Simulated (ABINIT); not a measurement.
Input and output of a self-consistent single point for AgAu3 (I4mm, 4 atoms in the cell) (ABINIT).

Computed with PBEsol, PAW (JTH v2.0 PBE PAW, files made for PBE) (plane waves; ABINIT).

```
CELL_PARAMETERS angstrom
     -2.04632     2.04632     4.14193
      2.04632    -2.04632     4.14193
      2.04632     2.04632    -4.14193
ATOMIC_POSITIONS crystal
  Ag 0.00604 0.00604 0.00000
  Au 0.75000 0.25000 0.50000
  Au 0.25000 0.75000 0.50000
  Au 0.50000 0.50000 0.00000
```

Reference input (self-consistent single point, DFT, PBEsol, plane waves, PAW (JTH v2.0 PBE PAW, files made for PBE)): pseudos = [Ag.GGA_PBE-JTH.xml, Au.GGA_PBE-JTH.xml]; ecut = 26 Ha; pawecutdg = 52 Ha; pawxcdev = 0; ixc = -116133; occopt = 3; tsmear = 0.00367493 Ha; ngkpt = 5 5 5; nshiftk = 1; shiftk = 0 0 0; potentials = JTH v2.0 PBE PAW; nband = 29. This run's input differs from it in these lines:

```diff
@@ -29,3 +29,3 @@
 nstep 60
-tolvrs 1.0e-12
+toldfe 0.0037
 prtwf 0
```

Log, with long lists cut:

```
--- !BeginCycle
solver: {iscf: 17, nstep: 60, nline: 4, wfoptalg: 10, }
tolerances: {toldfe: 3.70E-03, }
...

     iter   Etot(hartree)      deltaE(h)  residm     nres2
 ETOT  1  -140.45787966482    -1.405E+02 1.869E-01 8.218E+01
 ETOT  2  -141.01845750553    -5.606E-01 6.456E-02 7.961E+01
 ETOT  3  -140.83308607736     1.854E-01 1.762E-02 2.290E+01
 ETOT  4  -140.83511561238    -2.030E-03 1.172E-02 8.369E-01
 ETOT  5  -140.83570549631    -5.899E-04 3.168E-03 3.737E-01
 At SCF step    5, etot is converged :
  for the second time, diff in etot=  5.899E-04 < toldfe=  3.700E-03

 Cartesian components of stress tensor (hartree/bohr^3)
  sigma(1 1)= -2.26912017E-04  sigma(3 2)=  0.00000000E+00
  sigma(2 2)= -2.26912017E-04  sigma(3 1)=  0.00000000E+00
  sigma(3 3)= -2.04884053E-04  sigma(2 1)=  0.00000000E+00

 ----iterations are completed or convergence reached----

 reduced coordinates (array xred) for    4 atoms
       0.006036000000      0.006036000000      0.000000000000
       0.750000000000      0.250000000000      0.500000000000
       0.250000000000      0.750000000000      0.500000000000
       0.500000000000      0.500000000000      0.000000000000
 cartesian forces (eV/Angstrom) at end:
    1     -0.00000000000000    -0.00000000000000    -0.21664772910537
   [... lines left out ...]
 Fermi (or HOMO) energy (hartree) =   0.23542   Average Vxc (hartree)=  -0.44074
 Fermi (or HOMO) energy (eV) =   6.40623   Average Vxc (eV)= -11.99328
   [... lines left out ...]
'-kT*entropy'       : -1.98666053132829E-03
total_energy        : -1.41609004641632E+02
total_energy_eV     : -3.85337698333597E+03
...

-Cartesian components of stress tensor (GPa)         [Pressure=  6.4600E+00 GPa]
- sigma(1 1)= -6.67598092E+00  sigma(3 2)=  0.00000000E+00
- sigma(2 2)= -6.67598092E+00  sigma(3 1)=  0.00000000E+00
- sigma(3 3)= -6.02789593E+00  sigma(2 1)=  0.00000000E+00

 Calculation completed.
```

The run met its loose energy threshold in 5 iterations, before the density, and with it the stress and forces, had converged. Against the reference run the free energy (the last ETOT of the cycle, not the differing total_energy near the end of the log) rises by 5.0 meV/atom, the pressure goes from -3.01 to 6.46 GPa and the largest force goes from 0.246 to 0.217 eV/Å.

The starting cell comes from a database of computed structures (which also holds hypothetical and non-ambient phases and stackings), without a prior relaxation at this level. Its lattice was rescaled by up to half a per cent. One atom was moved a little off its site on purpose. The potentials were made for another functional than the one used. The pressure of about 6 GPa is an artefact of the loose threshold and says nothing about the equilibrium volume: the tightly converged reference run gives -3.01 GPa for the same cell, which is thus slightly stretched at this level.

Cost on one core of a shared machine: roughly 50 s.
